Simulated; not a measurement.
Base system: SrGaSnH (space group P3m1, No. 156).

```
SrGaSnH
1.0
    4.42299     0.00000     0.00000
   -2.21149     3.83042     0.00000
    0.00000     0.00000     5.02099
Sr Ga Sn H
1 1 1 1
Direct
  0.00000   0.00000   0.99856
  0.66667   0.33333   0.59793
  0.33333   0.66667   0.44987
  0.66667   0.33333   0.94294
```

Method: PBEsol, no SOC.

One change was made to it. Results:

```json
[
 {"quantity": "lattice parameter a", "base": "4.423 Å", "after": "4.198 Å"},
 {"quantity": "band gap", "base": "0.45 eV", "after": "0.40 eV"}
]
```

Problem. Which of these changes matches the shifts?
(A) Sn → Cd
(B) Sn → Ge
(C) Sr → Li
(D) Sr → Ca

Solution. B, Sn → Ge. For comparison, the band gap in the other runs: Sr → Li gives zero; Sn → Cd gives zero; Sr → Ca gives 0.19 eV.

Whether these cells are dynamically stable was not tested. As relaxed here, LiGaSnH and SrCdGaH are hypothetical phases, not in the database extracts checked. All final runs are without spin polarisation. An odd electron count without spin: LiGaSnH. LiGaSnH and SrCdGaH changed shape or symmetry markedly on relaxing and may have left the parent's structure type. The zero or small gap of CaGaSnH can change with the level of theory.
